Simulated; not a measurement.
## Worked sum: formation energy of the neutral H_i in Al2O3 (corundum, R-3c)

We look at the formation energy of the neutral H_i in Al2O3 (corundum, R-3c). Reaction: 16 Al2O3 (corundum) + 1/2 H2 (gas) → cell A.

A: a supercell of 80 sites of Al2O3 (corundum, R-3c) with H off the lattice sites (1 O at 1.02 Å); an odd number of electrons, started with zero moments and left without any in PBE. The H is bound to an oxygen as a hydroxyl. A neutral H atom with an unpaired spin in an open interstitial site is another state, which wasn't tried here and may well lie lower. The sums below hold for the hydroxyl state without moments, not for the most stable neutral H_i.

Method: PAW, neutral cells at 0 K with nuclei at rest, on structures from PBE. The program runs with its default PAW set. Other levels take these structures. The lattices are those relaxed with PBE, so at other levels the solids can be strained, which adds to the spread. Larger cells are relaxed from a start prepared with the learned potential CHGNet, on a coarser mesh till forces fall under 0.03 eV/Å, which some starts already meet. A dispersion term (D3(BJ), or D4 for r2SCAN) was computed beside these levels and is taken off wherever the name lacks it. Mesh and cell size may move defect energies by 0.1 eV or more. The value holds for the reservoirs listed; other chemical potentials shift it.

Total energies of the cells in eV, at zero smearing width. They compare only within one column; the weights balance every element.

```tsv
cell	atoms	weight	PBE	r2SCAN+D4
A: Al2O3:H_i	81	+1	-44567.78839	-44743.02572
Al2O3 (corundum)	80	−1	-44556.87088	-44732.53215
H2 (gas)	2	−1/2	-31.74439	-31.89041
```

PBE: (-44567.78839) − (-44556.87088) − 1/2 × (-31.74439) = 4.955 eV.

r2SCAN+D4: (-44743.02572) − (-44732.53215) − 1/2 × (-31.89041) = 5.452 eV.
